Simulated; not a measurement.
The reference is LiTaS$_{2}$ (space group P6_3/mmc, No. 194; a = 3.3568 Å, c = 12.9598 Å; a cell from a computed database, its experimental status unchecked).

(Cell as relaxed with PBE.)

Levels (PAW, earlier PAW set): PBE (420 eV, no SOC); r2SCAN (500 eV, spin-orbit coupling left out).

Each level relaxes its own structure.

| base | PBE | r2SCAN |
|---|---|---|
| volume per atom | 15.81 Å³ | 15.68 Å³ |
| lattice parameter a | 3.357 Å | 3.348 Å |
| band gap | 0.74 eV | 0.87 eV |

One thing is altered: cell and atoms relaxed at a pressure of 15 GPa.

```tsv
quantity	PBE	r2SCAN
band gap	0.73 eV	?
shift of the gap caused by the change	-0.01 eV	?
smallest direct gap	1.68 eV	?
valence-band top at Γ (three highest levels, from the VBM)	0.00, -1.34, -2.64 eV	?
hole mass	0.58 mₑ along c, 0.51 mₑ across (at Γ)	?
```

What does r2SCAN give?


- band gap, r2SCAN: 0.84 eV
- shift of the gap caused by the change, r2SCAN: -0.02 eV
- smallest direct gap, r2SCAN: 1.79 eV
- valence-band top at Γ (three highest levels, from the VBM), r2SCAN: 0.00, -1.39, -2.88 eV
- hole mass, r2SCAN: 0.53 mₑ along c, 0.45 mₑ across (at Γ)

PBE's band gap lies 0.117 eV below r2SCAN's; PBE's smallest direct gap lies 0.103 eV below r2SCAN's. Neither level is exact; r2SCAN is the comparison here, not a measurement.

With Ta present, leaving out spin-orbit coupling can change the band edges. Load acts through the strain it causes; cell and atoms are relaxed under it. Masses are band curvatures over ±0.01 Å⁻¹ around the edge. Stability against distortions was not tested. No other phases were tried under pressure.
